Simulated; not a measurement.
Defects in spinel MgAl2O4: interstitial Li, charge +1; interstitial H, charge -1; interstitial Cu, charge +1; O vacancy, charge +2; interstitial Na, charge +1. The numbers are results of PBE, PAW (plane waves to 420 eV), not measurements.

Barriers are those of the lowest computed hop between equivalent sites, from the lowest site run (climbing-image NEB, static, fixed cells of 56 host sites, no finite-size terms; bands run at one k-point, energies then taken as single points on a shifted 2×2×2 mesh at the band's geometries). One hop need not carry long-range diffusion, and untried routes could be lower. Saddle orders were checked for a part of the study's bands only and are not shown. Vacancies start on their lattice site; split forms were not set up. Charge states are imposed.

Problem. For which of them does this lowest hop between equivalent sites lie under 2.0 eV?

Solution. interstitial Li, charge +1 (0.53 eV); interstitial H, charge -1 (0.39 eV); interstitial Cu, charge +1 (0.17 eV); O vacancy, charge +2 (0.98 eV). The rest lie higher: interstitial Na, charge +1 (2.18 eV).
